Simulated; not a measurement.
The starting structures come from a database of crystals and need not be the phases stable at ambient conditions.

 Where the default PAW files enter, the runs use the earlier of the program's two default sets.

# Evanescent states of Bi2Pb2Se5 (P-3m1, not sure to be the ambient phase, 9 atoms a cell, 28.5 Å³ an atom) along the normal of (001)

Level of theory: PBEsol (plane waves, PAW).

No gap correction and no spin-orbit coupling, which in compounds of Bi and Pb can shift the band edges by as much as this small gap and so change κ strongly.

Energies count from the valence-band top; κ is the least over a 12×12 mesh across the current.

```csv
E (eV),κ (1/Å),where
0.03,0.031,Γ
0.07,0.047,Γ
0.12,0.051,Γ
0.17,0.048,Γ
0.23,0.034,Γ
```

Problem. How thick must the barrier be to attenuate the transmission by 10^8 when the electrodes' Fermi level lies at 0.17 eV, and what attenuation does that film give at 0.03 eV?

Solution. d = 8 ln 10 / (2 × 0.048) = 191.9 Å. At 0.03 eV it gives 8 × 0.031/0.048 = 5.2 decades.
